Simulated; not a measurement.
A computed series for CsSnBr3: response to strain

Consider CsSnBr3 in the cubic perovskite structure (space group Pm-3m, No. 221; a = 5.764 Å). Axes: x, y, z lie along the cube axes.

Strains are applied to the cell and any free atomic positions relax; under biaxial strain the out-of-plane vector relaxes too; under stress the whole cell relaxes.

All numbers come from Kohn–Sham DFT with the PBEsol functional, run with PAW and 420 eV plane waves, no SOC.

Notes on the quantities. energy relative to the base: free energy F.

```json
[
 {"variant": "base", "band gap": "0.22 eV", "energy relative to the base": "0 meV/atom", "space group": "Pm-3m (No. 221)"},
 {"variant": "biaxial strain −3.18 %, plane normal [110], relaxed out of plane", "band gap": "zero", "energy relative to the base": "+9.4 meV/atom", "space group": "Cmmm (No. 65)"},
 {"variant": "biaxial strain +1.87 %, plane normal [110], relaxed out of plane", "band gap": "0.25 eV", "energy relative to the base": "+2.8 meV/atom", "space group": "Cmmm (No. 65)"},
 {"variant": "isotropic strain −4.54 %", "band gap": "zero", "energy relative to the base": "+58 meV/atom", "space group": "Pm-3m (No. 221)"},
 {"variant": "uniaxial strain ε_xx = −1.06 %", "band gap": "0.13 eV", "energy relative to the base": "+0.7 meV/atom", "space group": "P4/mmm (No. 123)"},
 {"variant": "uniaxial strain ε_xx = +3.76 %", "band gap": "0.25 eV", "energy relative to the base": "+7.7 meV/atom", "space group": "P4/mmm (No. 123)"},
 {"variant": "tensor shear ε_xz = +1.52 %", "band gap": "0.17 eV", "energy relative to the base": "+0.5 meV/atom", "space group": "Cmmm (No. 65)"},
 {"variant": "tensor shear ε_yz = +3.89 %", "band gap": "0.11 eV", "energy relative to the base": "+3.6 meV/atom", "space group": "Cmmm (No. 65)"},
 {"variant": "uniaxial stress, 2 GPa compression along x", "band gap": "zero", "energy relative to the base": "+7.5 meV/atom", "space group": "P4/mmm (No. 123)"}
]
```

A case with no gap was solved on a k-mesh chosen for an insulator, which is coarse for it. Beyond what the load breaks, stability against distortions was not tested. The final runs are not spin-polarised. Many cubic perovskites are stable only at high temperature; tilts and polar distortions were not tested. Gaps under 0.05 eV, about the width of the smearing, are given as zero. A zero or small gap of CsSnBr3 can be the functional's error rather than a property of the material.
